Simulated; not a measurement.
BaO (Fm-3m), PBEsol, rigid bands: N_c = 3.32e19 cm⁻³ at 300 K and an electron conductivity mass of 0.501 mₑ.

### Question
For 1e17 electrons per cm³ at 300 K, place the Fermi level, estimate the Seebeck coefficient of a parabolic band with constant τ, and give mobility and conductivity for τ = 10 fs.

### Answer
The level lies k_BT ln(N_c/n) = 0.150 eV below the conduction-band minimum. S ≈ −(k_B/e)[ln(N_c/n) + 5/2] = -716 μV/K, against -712 μV/K from the full bands (mean over directions). μ = eτ/m = 35.1 cm²/(V·s) and σ = neμ = 0.562 S/cm. τ is assumed, not computed.

Band transport and this doping are assumed; polarons and phonon drag are left out. Spin-orbit coupling is left out.
